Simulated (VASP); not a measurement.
# Ag2O: energy against strain

Ag2O (cuprite, Pn-3m, 17.366 Å³/atom and stress up to 0.19 GPa in the relaxed cell, cube axes along x, y and z) under an equal strain ε along x and y, with z held. PBEsol in VASP (plane waves, PAW), 600 eV, 8×8×8 Γ-centred mesh, Methfessel-Paxton smearing 0.10 eV; ions are relaxed, or left where forces stay under 0.02 eV/Å, within the symmetry of each cell.

Here s stands for strain and y for E less E0.

```csv
strain (%),E less E0 (meV/atom)
-1.50,4.41
-1.00,1.92
-0.50,0.47
0.00,0.00
0.50,0.48
1.00,1.88
1.50,4.15
3.00,?
```

Problem. Fit y against s with a parabola, and predict the withheld value at s = 3.00.

Solution. Least squares gives y = -0.001 - 0.0607·s + 1.9024·s². Residuals (row less fit): 0.040, -0.042, -0.035, 0.001, 0.036, 0.039, -0.038; standard error 0.047 (degrees of freedom: 4). Twice the quadratic coefficient over the volume, 2 × 1.9024 meV × 10⁴ × 0.1602 / 17.366 Å³, is the elastic constants 2(C11 + C12) = 351 ± 4 GPa (± standard error of the fit, which holds the terms cut off). At the withheld row, y = -0.001 - 0.0607 × 3.0 + 1.9024 × 3.0² = 16.939 meV/atom. The calculation gives 15.86 meV/atom, 1.079 meV/atom below the prediction (6.8 % of the range of y in the table). The row lies outside the fitted rows, so this is an extrapolation. From the scatter of the fitted rows alone, a prediction at this place has a standard error of 0.180 meV/atom, so the miss is 6.0 times that.

A polynomial of degree 3 through the 12 other runs of the series gives 15.83 there, so most of the miss is curvature that the fit leaves out. This level leaves no gap over 0.05 eV at strain -1.50, -1.00, -0.50, 0.00, 0.50, 1.00, 1.50, 3.00 %. The primitive cell can neither tilt nor turn polar against its symmetry, as such crystals can under strain. Rows are the converged runs of the series near zero and its far end, less any whose ions stayed unrelaxed beside relaxed ones; series whose fitted rows scatter by over a few per cent of the range, as at a crossing or softening among them, aren't shown in this form. Most that stay on the fit to the last digits aren't either.
